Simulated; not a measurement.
zinc blende BAs, (110) cell, on its own PBE lattice.

```yaml
crystal:
  lattice:
    - [3.40104, 0.00000, 0.00000]
    - [0.00000, 4.80885, 0.00000]
    - [0.00000, 0.00000, 3.40104]
  atoms:
    - { symbol: B, position: [0.00000, 0.00000, 0.00000] }
    - { symbol: As, position: [0.50000, 0.25000, 0.00000] }
    - { symbol: B, position: [0.50000, 0.50000, 0.50000] }
    - { symbol: As, position: [0.00000, 0.75000, 0.50000] }
```

Levels used, each named beside its values: PBE (plane waves to 420 eV, PAW); r2SCAN (plane waves to 500 eV, PAW); PBE with spin-orbit coupling (plane waves to 420 eV, PAW); HSE06 (plane waves to 420 eV, PAW); HSE06 with spin-orbit coupling (plane waves to 420 eV, PAW). Geometries and values that name no level are of the first. Values not marked SOC have no spin–orbit coupling; PBE gaps are too small against experiment. Its k-point mesh 9×7×9, Fermi–Dirac width 0.01 eV. HSE06 ran on meshes of its own (6×4×6, 5×4×5); its edges and gaps are taken over the mesh and over extra points off it, mostly where PBE has its edges.

All levels ran on one geometry.

```json
[
 {"level": "PBE", "mesh": "9×7×9", "gap (eV)": "1.20", "valence edge over the mean potential (eV)": "4.09", "conduction edge (eV)": "5.29"},
 {"level": "r2SCAN", "mesh": "9×7×9", "gap (eV)": "1.39", "valence edge over the mean potential (eV)": "4.00", "conduction edge (eV)": "5.39"},
 {"level": "HSE06", "mesh": "6×4×6", "gap (eV)": "1.84", "valence edge over the mean potential (eV)": "3.71", "conduction edge (eV)": "5.55"},
 {"level": "PBE+SOC", "mesh": "9×7×9", "gap (eV)": "1.14", "valence edge over the mean potential (eV)": "4.15", "conduction edge (eV)": "5.29"},
 {"level": "HSE06+SOC", "mesh": "5×4×5", "gap (eV)": "1.77", "valence edge over the mean potential (eV)": "3.78", "conduction edge (eV)": "5.55"}
]
```

Q: How far does the split-off band lie under the valence top at Γ?

A: 0.21 eV (PBE+SOC), 0.24 eV (HSE06+SOC).
